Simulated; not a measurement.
Surface energy of the (211) surface of bcc Fe, ferromagnetic in its 1x1 cell, outermost plane spacing 1.16 Å in the ideal cut, worked from total energies, which count from the potentials' own zero.

The numbers are results of PBEsol, at the PBE geometry (plane waves to 420 eV, PAW), not measurements.

Set-up: 10 atoms, 10.4 Å thick at the start (thin: gaps and levels are the slab's own); mesh 15x9x1; 0.1 eV smearing; dipole correction on; single point; on the structure that PBE left under its start's symmetry; spin-polarised, no spin-orbit, no U.

```tsv
quantity	value
slab, Fe10	-44484.5430 eV
bulk cell, Fe, on the slab's in-plane mesh	-4448.8324 eV
area of one face	9.814 Å²
```

Problem. What surface energy follows, as the mean over the slab's two faces?

Solution. the slab holds N = 10 bulk cells, so E(slab) − N·E(bulk) = 3.781 eV. Divided by 2A = 19.63 Å² this is 192.6 meV/Å², and with 1 eV/Å² = 16.02 J/m², γ = 3.09 J/m².
